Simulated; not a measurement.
**What Ga on a B site, symmetric start does to BN**

Take a 16-atom supercell of BN in the wurtzite structure (space group P6_3mc, No. 186; a = 2.5440 Å, c = 4.2077 Å) at its relaxed geometry as the base.

It is then changed as follows: a neutral Ga on a B site, symmetric start, atoms relaxed at fixed cell.

Level of theory: r2SCAN, PAW, cutoff 500 eV, no spin-orbit coupling. Γ-centred 8×8×8 mesh, Fermi–Dirac width 0.01 eV.

```csv
quantity,base,changed,shift
pressure,0.0 GPa,43.1 GPa,+43.1 GPa
largest displacement of a host atom from its site in the perfect cell,–,0.28 Å,–
mean distance from the defect site to its nearest host atoms,1.56 Å,1.75 Å,+0.19 Å
```

Other magnetic orders, which the real material may have, were not ruled out. In so small a cell the defect repeats every few ångströms: this is an ordered compound, not a dilute defect. The defect started on the symmetric site and kept its symmetry, so it may sit on a saddle. Seeded moments were not kept for Ga on a B site. The defect cell is spin-polarised and ends with 0.0 μB.
